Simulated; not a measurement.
**Effect of S vacancy, symmetric start on MgS**

Consider an 8-atom supercell of MgS in the rock salt structure (space group Fm-3m, No. 225; a = 5.203 Å) at its relaxed geometry.

Now apply this change: one S atom is removed, atoms relaxed at fixed cell.

Level of theory: r2SCAN, PAW, 500 eV (without spin-orbit coupling). k-mesh 5×5×5 (Γ-centred); smearing 0.01 eV (Fermi–Dirac).

- Pressure = -2.6 GPa (base 0.0 GPa)
- Energy gained by relaxation = 0.00 eV
- Largest displacement of a host atom from its site in the perfect cell = 0.00 Å
- Mean distance from the defect site to its nearest host atoms = 2.60 Å (base 2.60 Å)

Final structure:

```
Mg4S3
1.0
   -5.20313     0.00000     0.00000
    0.00000     0.00000     5.20313
    0.00000     5.20313     0.00000
S Mg
3 4
Direct
  0.50000   0.00000   0.50000
  0.50000   0.50000   0.00000
  0.00000   0.50000   0.50000
  0.50000   0.50000   0.50000
  0.00000   0.50000   0.00000
  0.00000   0.00000   0.50000
  0.50000   0.00000   0.00000
```

The cell is small, so the values are those of an ordered compound at a high defect concentration; dilute-limit values will differ. Every atom sits on a site fixed by symmetry, with the Mg neighbours midway between two periodic images of the vacancy. The zero displacement and relaxation energy are thus forced by the small cell and the symmetric start, and don't show how an isolated vacancy relaxes. The structure may be a saddle. Seeded moments were not kept for S vacancy. The defect cell is spin-polarised and ends with 0.0 μB.
